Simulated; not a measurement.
## A computed series for ZnCu2SnS4: response to strain

The reference is ZnCu₂SnS₄ (space group I-4, No. 82; a = 5.4685 Å, c = 10.9351 Å). Axes: x, y, z lie along a, b, c of the conventional cell.

Strains are applied to the cell and any free atomic positions relax; under biaxial strain the out-of-plane vector relaxes too.

Calculations: unnamed code, PBE, PAW, cutoff 420 eV, without spin-orbit coupling, earlier PAW set.

Notes on the quantities. pressure: mean of the normal stresses, compression positive; energy relative to the base: free energy F.

```tsv
case	pressure	energy relative to the base	shortest interatomic distance
base	0.0 GPa	0 meV/atom	4.378 bohr
biaxial strain +0.88 %, plane normal [001], relaxed out of plane	-0.5 GPa	+0.8 meV/atom	4.390 bohr
biaxial strain +1.23 %, plane normal [001], relaxed out of plane	-0.6 GPa	+1.5 meV/atom	4.395 bohr
uniaxial strain ε_zz = +1.45 %	-1.0 GPa	+1.2 meV/atom	?
uniaxial strain ε_zz = +5.63 %	?	?	?
```

Question: Some entries are withheld; estimate them.

Answer: 
- uniaxial strain ε_zz = +1.45 %, shortest interatomic distance: 4.401 bohr
- uniaxial strain ε_zz = +5.63 %, pressure: -3.3 GPa
- uniaxial strain ε_zz = +5.63 %, energy relative to the base: +18 meV/atom
- uniaxial strain ε_zz = +5.63 %, shortest interatomic distance: 4.468 bohr

A case with no gap was solved on a k-mesh chosen for an insulator, which is coarse for it. Whether these cells are dynamically stable was not tested. The final runs are not spin-polarised.
